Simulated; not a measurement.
Seebeck coefficient (μV/K, mean over directions) of n-type MgSc₂Se₄ (Fd-3m) against carrier density, PBEsol, rigid bands. Computed gap 1.01 eV; densities at which minority carriers matter at this gap, or further valleys turn the trend, are left out. Conductivity mass 0.49 mₑ (harmonic mean over directions), N_c = 8.2e18 cm⁻³ at 300 K.

| electron density | 300 K | 500 K |
|---|---|---|
| 1e16 cm⁻³ | -786 | -862 |
| 1e17 cm⁻³ | -588 | -663 |
| 1e18 cm⁻³ | ? | -465 |
| 3e18 cm⁻³ | -298 | ? |
| 1e19 cm⁻³ | -202 | -273 |
| 3e19 cm⁻³ | -127 | -189 |
| 1e20 cm⁻³ | -69 | -119 |
| 3e20 cm⁻³ | -54 | -93 |
| 1e21 cm⁻³ | -45 | -72 |

Complete the blanks.


- 1e18 cm⁻³, 300 K: -391
- 3e18 cm⁻³, 500 K: -372

Rigid bands with a gap fixed in temperature, one relaxation time for all states, no polarons or phonon drag, and whether or not such doping can be reached. Spin-orbit coupling is left out.

Computed structure with no diffraction record at hand here (it may be known, metastable or hypothetical): MgSc2Se4 (Fd-3m).
